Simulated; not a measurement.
A thermal frame of CoSi (B20 type), cell Co32Si32, with the crystal as the starting point, held near 10 GPa [in the run: it stayed crystalline; mean temperature 292 K (target 300 K); density 6.86 g/cm³, volume -4 % from the start crystal's], from MD with PBE at 300 K. The numbers are results of PBE (plane waves, PAW), not measurements.

| Quantity | Value |
|---|---|
| plane-wave cutoff | 420 eV |
| k-points | one point, (1/4, 1/4, 1/4) |
| Fermi-Dirac width | 0.086 eV |
| spin | not polarised; no spin-orbit coupling |

A check of the k-sampling: on the last frame of the same run a denser mesh moved the PBE forces by 0.018 eV/Å rms, the static pressure by -0.02 GPa and the free energy by -1 meV/atom.

```
CELL_PARAMETERS angstrom
      8.76663     0.00000     0.00000
      0.00000     8.76663     0.00000
      0.00000     0.00000     8.76663
ATOMIC_POSITIONS crystal
  Si 0.08245 0.16659 0.30777
  Si 0.33526 0.07332 0.15454
  Si 0.42611 0.41977 0.41026
  Si 0.18916 0.33976 0.06884
  Co 0.42864 0.31224 0.16468
  Co 0.17726 0.43110 0.30878
  Co 0.07704 0.06710 0.05984
  Co 0.32678 0.17333 0.41401
  Si 0.08730 0.18836 0.81589
  Si 0.33516 0.07465 0.65479
  Si 0.42737 0.42931 0.90280
  Si 0.18695 0.34038 0.56709
  Co 0.44311 0.31342 0.67140
  Co 0.19138 0.42244 0.80392
  Co 0.08472 0.07183 0.56134
  Co 0.32852 0.18281 0.91688
  Si 0.07786 0.66980 0.31567
  Si 0.33669 0.58068 0.15449
  Si 0.43387 0.91986 0.41261
  Si 0.17505 0.82057 0.05575
  Co 0.43624 0.82121 0.16389
  Co 0.18220 0.92079 0.30910
  Co 0.09005 0.57647 0.05186
  Co 0.32922 0.67549 0.41765
  Si 0.09599 0.68161 0.81448
  Si 0.33987 0.57450 0.65370
  Si 0.43644 0.92021 0.90405
  Si 0.17763 0.83893 0.56996
  Co 0.44416 0.82097 0.66813
  Co 0.18455 0.93576 0.81527
  Co 0.09016 0.58775 0.56355
  Co 0.34033 0.67855 0.89955
  Si 0.57728 0.16806 0.32366
  Si 0.83414 0.07275 0.15773
  Si 0.92819 0.42139 0.40939
  Si 0.67815 0.31612 0.05926
  Co 0.93490 0.33224 0.15338
  Co 0.68221 0.41330 0.31130
  Co 0.58513 0.05707 0.06762
  Co 0.83314 0.17148 0.40678
  Si 0.58565 0.16475 0.82287
  Si 0.84118 0.07209 0.65942
  Si 0.93496 0.42142 0.89813
  Si 0.67399 0.32493 0.56946
  Co 0.93366 0.33750 0.65690
  Co 0.68361 0.42037 0.80651
  Co 0.58025 0.07316 0.56683
  Co 0.83404 0.18042 0.91254
  Si 0.59130 0.66180 0.31447
  Si 0.84052 0.57418 0.15910
  Si 0.92963 0.92747 0.39777
  Si 0.67446 0.81509 0.06363
  Co 0.92969 0.81819 0.16045
  Co 0.68375 0.92765 0.30701
  Co 0.58286 0.56311 0.06312
  Co 0.82377 0.67421 0.40474
  Si 0.60245 0.67417 0.82163
  Si 0.84164 0.58472 0.66234
  Si 0.93034 0.91447 0.91374
  Si 0.67940 0.82452 0.56890
  Co 0.93643 0.81820 0.66232
  Co 0.68744 0.91956 0.82059
  Co 0.58177 0.57012 0.55701
  Co 0.83784 0.68133 0.91297
```

Question: Give the forces on atoms 34, 40, 44, 54, 62, 64 (eV/Å), the static pressure (no kinetic part).

Answer: 
```tsv
atom	Fx Fy Fz
Si34	0.292 0.680 -0.285
Co40	-0.172 0.471 0.857
Si44	1.087 -0.234 -0.788
Co54	-0.210 -0.523 0.544
Co62	0.408 0.885 -1.114
Co64	0.172 -1.348 0.400
```
* **static pressure (no kinetic part)**: 9.30 GPa
